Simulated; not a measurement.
Input and output of a self-consistent single point for a (001) slab of ZrS2 (cut from a parent of space group no. 164; 6 atoms in the cell) (unnamed code).

Level of theory: PBE (plane waves, PAW; the unnamed code).

```xyz
6
Lattice="3.6710 0.0000 0.0000 -1.8355 3.1792 0.0000 0.0000 0.0000 22.7561" Properties=species:S:1:pos:R:3 pbc="T T T"
Zr     0.0000     0.0000     8.4593
S      0.0000     2.1194     9.9187
S      1.8355     1.0597     7.0000
Zr     0.0000     0.0000    14.2968
S      0.0000     2.1194    15.7561
S      1.8355     1.0597    12.8374
```

Reference input (self-consistent single point, DFT, PBE, plane waves, default PAW files): basis.ecutwfc = 420 eV; kpoints.mp_grid.grid = 7 7 1; hamiltonian.xc = pbe; hamiltonian.pseudopotentials = {kind: paw} (the program's default PAW files); scf.occupations.method = fermi_dirac; scf.occupations.width = 0.02 eV. This run's input differs from it in these lines:

Unnamed-code input:
```diff
@@ -16,3 +16,3 @@
   mp_grid:
-    grid: [7, 7, 1]
+    grid: [12, 12, 1]
 hamiltonian:
```

Output, abridged:

```
SCF iter   1: F=—  HF=-11985.255840 eV  |F-HF|=—  |Δ(HF+E_count)|=         —  Δρ=1.26e-3  dr2=2.50e-2  ethr=1.77e-3  ⟨swp⟩=6.8  Hψ=2664  notcnv=0
all-band conjugate gradients solve this SCF's bands
preconditioner: auto → Resta (q_TF=auto, 2.051 Å⁻¹)
SCF iter   2: F=—  HF=-11985.256816 eV  |F-HF|=—  |Δ(HF+E_count)|=   9.76e-4  Δρ=7.63e-4  dr2=3.50e-3  ethr=5.20e-5  ⟨swp⟩=2.5  Hψ=1107  notcnv=0  defer=37
   [... lines left out ...]
SCF iter   5: F=—  HF=-11985.257481 eV  |F-HF|=—  |Δ(HF+E_count)|=   1.40e-4  Δρ=3.85e-5  dr2=1.35e-5  ethr=1.44e-7  ⟨swp⟩=2.2  Hψ=819  notcnv=0  defer=37
SCF iter   6: F=—  HF=-11985.257477 eV  |F-HF|=—  |Δ(HF+E_count)|=   3.67e-6  Δρ=2.67e-5  dr2=5.42e-6  ethr=2.80e-8  ⟨swp⟩=2.0  Hψ=765  notcnv=0  defer=37
SCF iter   7: F=—  HF=-11985.257476 eV  |F-HF|=—  |Δ(HF+E_count)|=   1.22e-6  Δρ=8.24e-6  dr2=2.17e-7  ethr=1.13e-8  ⟨swp⟩=2.0  Hψ=761  notcnv=0  defer=37
SCF iter   8: F=-11985.257476 eV  HF=-11985.257476 eV  |F-HF|=2.47e-9  |Δ(HF+E_count)|=   2.02e-7  Δρ=1.56e-6  dr2=7.63e-9  ethr=2.08e-10  ⟨swp⟩=10.7  Hψ=2640  notcnv=0
SCF 1 converged in 8 iterations: F = -11985.257476 eV  dr2 = 7.63e-9
Free energy (F): -11985.257476 eV
Internal energy: -11985.257476 eV  (E = F + TS)
E sigma→0 (E₀):  -11985.257476 eV
Fermi energy:    0.973921 eV
--- Forces (eV/Å), atoms counted from 1 ---
  atom   1  Zr    -0.00000000    -0.00000000    -0.04475248
  atom   2  S      0.00000000    -0.00000000    -0.14973263
  atom   3  S      0.00000000     0.00000000     0.04614812
  atom   4  Zr     0.00000000     0.00000000     0.04475248
  atom   5  S      0.00000000    -0.00000000    -0.04614812
  atom   6  S      0.00000000     0.00000000     0.14973263
--- Stress (GPa, compression-positive) ---
        0.208520       0.000000      -0.000000
        0.000000       0.208520       0.000000
        0.000000       0.000000       0.177579
  P = ⅓ Tr σ = 0.1982 GPa (1.982 kbar)
  The stress holds the Pulay correction. Without it, at fixed plane waves, as pw.x and ABINIT print it: P = 0.1899 GPa
```

The run converged in 8 iterations. Against the reference run the free energy drops by 1.2 meV/atom, the largest force hardly changes (0.154 to 0.150 eV/Å) and the gap on the mesh goes from 1.111 to 1.075 eV.

The starting cell has typed, rounded lattice constants, without a prior relaxation at this level. The slab is cut from that crystal, and its faces are unrelaxed. Its lattice was rescaled by up to half a per cent. The slab is two whole S–Zr–S layers, parted from the crystal at the van der Waals gap, so no Zr–S bonds are cut. Spin polarisation is off, which suits this closed-shell (d⁰) compound.
